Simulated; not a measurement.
Input and output of a self-consistent single point for Nb6SnGe (Pm-3, 8 atoms in the cell) (unnamed code).

Method of the run: LDA (PW92), PAW files made with PBE (plane waves; the unnamed code).

```
Nb6SnGe
1.0
    5.25768     0.00000     0.00000
    0.00000     5.25768     0.00000
    0.00000     0.00000     5.25768
Nb Sn Ge
6 1 1
Direct
  0.00000   0.50000   0.74219
  0.00000   0.50000   0.25781
  0.74219   0.00000   0.50000
  0.25781   0.00000   0.50000
  0.50000   0.74219   0.00000
  0.50000   0.25781   0.00000
  0.00000   0.00000   0.00000
  0.50000   0.50000   0.50000
```

Reference input (self-consistent single point, DFT, PBEsol, plane waves, PAW files made with PBE): basis.ecutwfc = 420 eV; kpoints.mp_grid.grid = 4 4 4; hamiltonian.xc = pbesol; hamiltonian.pseudopotentials = {kind: paw} (the program's default PAW files); scf.occupations.method = gaussian; scf.occupations.width = 0.1 eV. This run's input differs from it in these lines:

Unnamed-code input:
```diff
@@ -20,3 +20,3 @@
 hamiltonian:
-  xc: pbesol
+  xc: lda
   pseudopotentials: { paw: { folder: ./paw }, kind: paw }
```

Log, with long lists cut:

```
SCF iter   1: F=—  HF=-36755.857715 eV  |F-HF|=—  |Δ(HF+E_count)|=         —  Δρ=6.83e-2  dr2=7.09e0  ethr=3.10e-3  ⟨swp⟩=6.0  Hψ=2733  notcnv=0  defer=1
all-band conjugate gradients solve this SCF's bands
preconditioner: auto → Kerker (q_TF=auto, 2.588 Å⁻¹)
SCF iter   2: F=—  HF=-36753.778069 eV  |F-HF|=—  |Δ(HF+E_count)|=    2.08e0  Δρ=3.89e-2  dr2=2.19e0  ethr=3.10e-3  ⟨swp⟩=2.1  Hψ=1211  notcnv=0  defer=44
   [... lines left out ...]
SCF iter   6: F=—  HF=-36752.927584 eV  |F-HF|=—  |Δ(HF+E_count)|=   5.65e-4  Δρ=2.03e-4  dr2=1.45e-4  ethr=1.51e-6  ⟨swp⟩=2.0  Hψ=965  notcnv=0  defer=44
SCF iter   7: F=—  HF=-36752.927538 eV  |F-HF|=—  |Δ(HF+E_count)|=   4.58e-5  Δρ=4.81e-5  dr2=7.68e-6  ethr=1.37e-7  ⟨swp⟩=2.0  Hψ=919  notcnv=0  defer=44
SCF iter   8: F=—  HF=-36752.927534 eV  |F-HF|=—  |Δ(HF+E_count)|=   4.25e-6  Δρ=7.73e-6  dr2=2.60e-7  ethr=7.24e-9  ⟨swp⟩=2.0  Hψ=997  notcnv=0  defer=44
SCF iter   9: F=-36752.927534 eV  HF=-36752.927534 eV  |F-HF|=6.17e-9  |Δ(HF+E_count)|=   9.67e-8  Δρ=1.66e-6  dr2=8.60e-9  ethr=9.43e-11  ⟨swp⟩=11.1  Hψ=2926  notcnv=0
SCF 1 converged in 9 iterations: F = -36752.927534 eV  dr2 = 8.60e-9
Free energy (F): -36752.927534 eV
Internal energy: -36752.894781 eV  (E = F + TS)
E sigma→0 (E₀):  -36752.911157 eV
Entropy (-TS):   -0.032753 eV (-4.094 meV/atom)
Fermi energy:    16.599723 eV
--- Forces (eV/Å), atoms counted from 1 ---
  atom   1  Nb     0.00000000     0.00000000    -0.15097221
  atom   2  Nb    -0.00000000     0.00000000     0.15097221
  atom   3  Nb    -0.15097221     0.00000000     0.00000000
  atom   4  Nb     0.15097221     0.00000000     0.00000000
  atom   5  Nb     0.00000000    -0.15097221     0.00000000
  atom   6  Nb    -0.00000000     0.15097221     0.00000000
  atom   7  Sn    -0.00000000     0.00000000     0.00000000
  atom   8  Ge     0.00000000    -0.00000000     0.00000000
--- Stress (GPa, compression-positive) ---
      -11.075488      -0.000000       0.000000
       -0.000000     -11.075488       0.000000
        0.000000       0.000000     -11.075488
  P = ⅓ Tr σ = -11.0755 GPa (-110.755 kbar)
  The stress holds the Pulay correction. Without it, at fixed plane waves, as pw.x and ABINIT print it: P = -11.0889 GPa
```

The run converged in 9 iterations. Against the reference run the pressure goes from -7.48 to -11.08 GPa and the largest force goes from 0.118 to 0.151 eV/Å.

The starting cell comes from a database of computed structures (which also holds hypothetical and non-ambient phases and stackings), without a prior relaxation at this level. Spin polarisation is off. With a pressure of about -11 GPa the cell is away from its equilibrium volume at this level. The unnamed code's pressure includes its estimate of the finite-basis (Pulay) stress.
